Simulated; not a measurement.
**Response to strain in Ir**

The parent structure is Ir in the fcc (Cu type) structure (space group Fm-3m, No. 225; relaxed with 0.1 eV smearing).

```xyz
1
Lattice="0.0000 1.9225 1.9225 1.9225 0.0000 1.9225 1.9225 1.9225 0.0000" Properties=species:S:1:pos:R:3 pbc="T T T"
Ir     0.0000     0.0000     0.0000
```

Cartesian axes are those of the cell as printed.

Strains are applied to the cell and any free atomic positions relax; under biaxial strain the out-of-plane vector relaxes too.

The values are results of plane-wave PAW DFT at the r2SCAN level (unnamed code 500 eV), spin-orbit coupling left out, not measurements.

Candidates:
(a) biaxial strain +1.50 %, plane normal [001], relaxed out of plane
(b) biaxial strain +0.50 %, plane normal [001], relaxed out of plane
(c) biaxial strain +2.00 %, plane normal [001], relaxed out of plane

Notes on the quantities. energy relative to the base: free energy F.

Order them by energy relative to the base, highest first.

(c) biaxial strain +2.00 %, plane normal [001], relaxed out of plane (+23 meV/atom), (a) biaxial strain +1.50 %, plane normal [001], relaxed out of plane (+13 meV/atom), (b) biaxial strain +0.50 %, plane normal [001], relaxed out of plane (+1.5 meV/atom)

No phonon test of stability was made. All final runs are without spin polarisation.
